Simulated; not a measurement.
InSb (zinc blende), cell In32Sb32, with the crystal as the starting point [in the run: it stayed crystalline; mean temperature 602 K (target 600 K)]; MD at a mean temperature of 602 K and a mean pressure of 0.0 GPa, 3.0 ps sampled (in preparation the cell's shape was held), k-points: Γ only, no spin polarisation or spin-orbit coupling.

Prepared at the same level. On the run's last frame a denser k-mesh moved the forces by 0.054 eV/Å rms, the static pressure by -0.58 GPa and the free energy by -58 meV/atom, which is about how far such values are converged. Warnings of the run: stress scf threshold loose, symmetry auto disabled.

Q: Predict the Sb-In-Sb angle; first peak of g(In-Sb); first peak of g(Sb-Sb); coordination of In (bonds up to In-Sb 4.02 Å) from PBE.

A: 
Sb-In-Sb angle: mean 109°, spread 7°, most frequent near 110°
first peak of g(In-Sb): 2.90 Å, height 9.6
first peak of g(Sb-Sb): 4.73 Å, height 6.0
coordination of In (bonds up to In-Sb 4.02 Å): 4.00 (4-fold 100 %)
